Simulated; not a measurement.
The structure below was relaxed with r2SCAN+rVV10 (PAW; 500 eV plane waves; spin-orbit coupling left out).

```yaml
crystal:
  lattice:
    - [2.50308, 0.00000, 0.00000]
    - [0.00000, 2.50308, 0.00000]
    - [0.00000, 0.00000, 2.50308]
  atoms:
    - { symbol: Rh, position: [0.50000, 0.50000, 0.50000] }
```

Question: Find the space group and the Wyckoff positions.

Answer: Space group Pm-3m (No. 221); a = 2.503 Å, b = 2.503 Å, c = 2.503 Å, α = 90.00°, β = 90.00°, γ = 90.00°

| atom | site | symmetry | x | y | z |
|---|---|---|---|---|---|
| Rh | 1b | m-3m | 0.5000 | 0.5000 | 0.5000 |

This simple cubic cell is hypothetical: it came from putting Rh in place of As in rhombohedral arsenic and relaxing. Real rhodium is face-centred cubic.
